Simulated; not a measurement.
## Effective masses and thermopower of TiO2 under load (space group P2_1/c)

Data:

```
TiO2
1.0
    4.80036     0.00000    -0.01281
    0.00000     4.87204     0.00000
   -0.87388     0.00000     4.94962
Ti O
4 8
Direct
  0.27793   0.44413   0.71438
  0.72207   0.55587   0.28562
  0.72207   0.94413   0.78562
  0.27793   0.05587   0.21438
  0.44561   0.74146   0.96644
  0.55439   0.25854   0.03356
  0.55439   0.24146   0.53356
  0.44561   0.75854   0.46644
  0.06399   0.32544   0.34934
  0.93601   0.67456   0.65066
  0.93601   0.82544   0.15066
  0.06399   0.17456   0.84934
```

Computed with PBEsol, rigid bands (plane waves, PAW, scalar-relativistic). Condition of this run: hydrostatic pressure -2 GPa (the target of the relaxation). Cell: cell and atoms relaxed with PBEsol, then loaded as said.

```
Quantity                                                               Value
--------------------------------------------  ------------------------------
band gap                                                             2.27 eV
electron conductivity mass (300 K, dilute)     2.1 (x), 2.5 (y), 10.2 (z) mₑ
hole conductivity mass (300 K, dilute)        1.26 (x), 1.95 (y), 2.0 (z) mₑ
effective density of states N_c (300 K)                          2.2e20 cm⁻³
effective density of states N_v (300 K)                          1.5e20 cm⁻³
density-of-states mass, electrons                                     4.2 mₑ
density-of-states mass, holes                                         3.2 mₑ
Seebeck coefficient, n-type 1e19 cm⁻³, 300 K                       -524 μV/K
Seebeck coefficient, p-type 1e19 cm⁻³, 300 K                        483 μV/K
```

Rigid bands; masses and Seebeck coefficients take one relaxation time τ for all states and one kind of carrier; polarons and phonon drag are left out. Spin-orbit coupling is left out; where it splits the top of the valence band, N_v and the p-type Seebeck coefficient come out somewhat high without it.

TiO2 under load (space group P2_1/c) is not the form stable at room temperature and pressure; it is a metastable, high-pressure, high- or low-temperature or hypothetical form.
